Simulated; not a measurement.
A calculation on AlB2-type AlB₂ returned lattice constant a 2.997 Å, lattice parameter c 3.266 Å, cohesive energy 5.79 eV/atom.

For reference: lattice constant a 3.006 Å (measured, 300 K, not corrected to a static lattice, Al-deficient sample, Al0.89B2; as tabulated in Loa et al. (2002), arXiv:cond-mat/0206051); lattice parameter c 3.255 Å (measured, 300 K, no zero-point or thermal correction, Al-deficient sample, Al0.89B2; as tabulated in Loa et al. (2002), arXiv:cond-mat/0206051).

Q: Which level of theory produced these numbers?
A) Hartree–Fock
B) HSE06
C) LDA
D) PBEsol

A: D, PBEsol

The others give: Hartree–Fock 3.016 Å, 3.318 Å, 3.32 eV/atom; LDA 2.974 Å, 3.231 Å, 6.18 eV/atom; HSE06 2.992 Å, 3.274 Å, 5.34 eV/atom.

Unless a cell is named, each level is at its own relaxed cell (Hartree–Fock 8.71, HSE06 8.46, LDA 8.25, PBEsol 8.47 Å³/atom).

The program's density-functional and Hartree–Fock values are scalar-relativistic unless marked +SOC, with PAW data made under PBE.
